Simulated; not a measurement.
For CdSiAs₂ (I-42d, No. 122, 8 atoms in the cell; start mp-3078), PBE (plane waves, PAW) gives:

```
Quantity                  Result
------------------  ------------
lattice constant a       5.973 Å
c axis length           11.084 Å
bulk modulus B0         59.1 GPa
cohesive energy     2.94 eV/atom
```

Task: What does r²SCAN (plane waves, PAW) give for the same quantities?

Result: 
- lattice constant a: 5.915 Å (decreases by 1.0 %)
- lattice parameter c: 10.943 Å (falls by 1.3 %)
- bulk modulus: 68.3 GPa (rises by 16 %)
- cohesive energy: 3.07 eV/atom (rises by 0.13 eV/atom)

Changes are worked out from the printed values.

Unless a cell is named, each level is at its own relaxed cell (PBE 24.72, r²SCAN 23.93 Å³/atom).

Caveats: the bulk modulus is −V dP/dV from two relaxed cells at ±2 % in volume (PBE, r²SCAN); the relaxation could not lower the start's symmetry, so the cell can be a saddle point above a distorted one (PBE, r²SCAN). The program's density-functional and Hartree–Fock values are scalar-relativistic unless marked +SOC, with PAW data made under PBE.

A start named mp-… is a Materials Project structure, which need not be a measured phase.
